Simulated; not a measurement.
Unnamed-code run on LaO2 (Pm, 6 atoms in the cell): self-consistent single point.

Method of the run: PBEsol without spin polarisation (the oxygen 2p bands hold holes here, and a magnetic state was not tried), default PAW files made with PBE (plane waves; the unnamed code).

```
CELL_PARAMETERS angstrom
      4.32003     0.00000     0.00000
      0.00000     3.94590     0.00000
     -1.10215     0.00000     6.28707
ATOMIC_POSITIONS crystal
  La 0.80673 0.75000 0.20741
  La 0.19530 0.25000 0.80054
  O  0.17309 0.75000 0.54551
  O  0.82691 0.25000 0.45449
  O  0.25542 0.75000 0.03086
  O  0.74458 0.25000 0.96914
```

Reference input (self-consistent single point, DFT, PBEsol, plane waves, default PAW files made with PBE): basis.ecutwfc = 420 eV; kpoints.mp_grid.grid = 7 7 4; hamiltonian.xc = pbesol; hamiltonian.pseudopotentials = {kind: paw} (the program's default PAW files); scf.occupations.method = gaussian; scf.occupations.width = 0.1 eV. This run's input differs from it in these lines:

Unnamed-code input:
```diff
@@ -16,3 +16,3 @@
 kpoints:
-  mp_grid: { grid: [7, 7, 4] }
+  mp_grid: { grid: [13, 13, 9] }
 hamiltonian:
@@ -21,3 +21,3 @@
 scf:
-  occupations: { method: gaussian, width: 0.1 }
+  occupations: { method: gaussian, width: 0.02 }
 output:
```

Output (repeated stretches shortened):

```
SCF iter   1: F=—  HF=-14570.958266 eV  |F-HF|=—  |Δ(HF+E_count)|=         —  Δρ=2.17e-2  dr2=6.37e-1  ethr=1.77e-3  ⟨swp⟩=6.7  Hψ=55800  notcnv=0  defer=10
all-band conjugate gradients solve this SCF's bands
preconditioner: auto → LDOS
SCF iter   2: F=—  HF=-14570.890585 eV  |F-HF|=—  |Δ(HF+E_count)|=   6.77e-2  Δρ=1.32e-2  dr2=1.15e-1  ethr=1.38e-3  ⟨swp⟩=3.6  Hψ=24842  notcnv=0  defer=268
   [... lines left out ...]
SCF iter   9: F=—  HF=-14570.880283 eV  |F-HF|=—  |Δ(HF+E_count)|=   7.81e-7  Δρ=9.06e-5  dr2=1.22e-5  ethr=5.81e-8  ⟨swp⟩=1.0  Hψ=11519  notcnv=0  defer=458
SCF iter  10: F=—  HF=-14570.880282 eV  |F-HF|=—  |Δ(HF+E_count)|=   5.80e-7  Δρ=5.22e-5  dr2=4.12e-6  ethr=2.65e-8  ⟨swp⟩=1.0  Hψ=11514  notcnv=0  defer=458
SCF iter  11: F=—  HF=-14570.880282 eV  |F-HF|=—  |Δ(HF+E_count)|=   2.86e-7  Δρ=1.84e-5  dr2=4.85e-7  ethr=8.96e-9  ⟨swp⟩=1.0  Hψ=11514  notcnv=0  defer=458
SCF iter  12: F=-14570.880282 eV  HF=-14570.880282 eV  |F-HF|=2.89e-8  |Δ(HF+E_count)|=   4.14e-8  Δρ=4.95e-6  dr2=3.69e-8  ethr=2.17e-10  ⟨swp⟩=14.0  Hψ=56435  notcnv=0
SCF 1 converged in 12 iterations: F = -14570.880282 eV  dr2 = 3.69e-8
Free energy (F): -14570.880282 eV
Internal energy: -14570.878120 eV  (E = F + TS)
E sigma→0 (E₀):  -14570.879201 eV
Entropy (-TS):   -0.002162 eV (-0.360 meV/atom)
Fermi energy:    6.336065 eV
--- Forces (eV/Å), atoms counted from 1 ---
  atom   1  La     0.03535301     0.00000000     0.11574346
  atom   2  La    -0.04545863     0.00000000    -0.42823601
  atom   3  O     -0.34602120     0.00000000    -0.11281088
  atom   4  O      0.38784203     0.00000000     0.20498668
  atom   5  O     -0.08302237     0.00000000     0.09963376
  atom   6  O      0.05127175     0.00000000     0.12075498
--- Stress (GPa, compression-positive) ---
       -5.131631       0.000000      -0.660959
        0.000000      -4.519990       0.000000
       -0.660958       0.000000      -6.278969
  P = ⅓ Tr σ = -5.3102 GPa (-53.102 kbar)
  The stress holds the Pulay correction. Without it, at fixed plane waves, as pw.x and ABINIT print it: P = -5.7827 GPa
```

The run converged in 12 iterations. Against the reference run the free energy goes up by 4.4 meV/atom, mostly through the narrower smearing (the energy extrapolated to zero smearing only goes from -14570.881 to -14570.879 eV per cell), the pressure moves little (-5.29 to -5.31 GPa) and the largest force goes from 0.453 to 0.439 eV/Å.

The starting cell comes from a database of computed structures (which also holds hypothetical and non-ambient phases and stackings), without a prior relaxation at this level. Its lattice was rescaled by up to half a per cent. One atom was moved a little off its site on purpose. With a pressure of about -5 GPa the cell is away from its equilibrium volume at this level. The unnamed code's pressure includes its estimate of the finite-basis (Pulay) stress.

Cost on one core of a shared machine: roughly 3 min.
